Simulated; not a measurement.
Consider a 16-atom cell of (Zn,Mg)(S,Se) started in the zinc blende structure, site fractions Zn 0.625, Mg 0.375, S 0.625, Se 0.375, short-range order -0.07 among the nearest mixed sites (0 is random, a negative value favours unlike neighbours), space group Cm at the end. Its start:

```
CELL_PARAMETERS angstrom
     -0.00249     5.65427     5.65427
      5.65185    -0.00039     5.65217
      5.65185     5.65217    -0.00039
ATOMIC_POSITIONS crystal
  Mg 0.98968 0.99050 0.00958
  Mg 0.98523 0.00480 0.50480
  Zn 0.99213 0.50830 0.00830
  Mg 0.98968 0.50958 0.49050
  Zn 0.51130 0.99665 0.99658
  Zn 0.51077 0.99607 0.49607
  Zn 0.49931 0.49942 0.99942
  Zn 0.51130 0.49658 0.49665
  Se 0.13496 0.13118 0.11603
  Se 0.13801 0.12162 0.62162
  S  0.13521 0.61783 0.11783
  Se 0.13496 0.61603 0.63118
  S  0.61505 0.12990 0.12765
  S  0.61377 0.12874 0.62874
  S  0.62360 0.62514 0.12514
  S  0.61505 0.62765 0.62990
```

The mixing enthalpy is taken against the end members in the zinc blende type (which need not be the stable form of MgS and MgSe), relaxed in the same cell and mesh.

Level of theory: PBE (plane waves to 420 eV, PAW). Spin–orbit coupling is left out; PBE gaps are too small against experiment. Its k-point mesh 4×4×4, Fermi–Dirac width 0.01 eV.

Problem. Predict the alloy's volume, bond lengths, mixing enthalpy and gap.

Solution. 
| Item | Value |
|---|---|
| volume per atom | 22.53 Å³ |
| S–Zn bonds | 2.411 Å on average, from 2.372 to 2.452 (15) |
| Mg–Se bonds | 2.521 Å on average, from 2.505 to 2.536 (7) |
| Mg–S bonds | 2.447 Å on average, from 2.437 to 2.457 (5) |
| Se–Zn bonds | 2.458 Å on average, from 2.443 to 2.467 (5) |
| mixing enthalpy per site of the first mixed sublattice | 86 meV |
| departure of the mean lattice parameter from Vegard's line | under 0.15 %, inside the noise of the relaxations |
| PBE gap over the mesh and listed points off it | 1.72 eV |
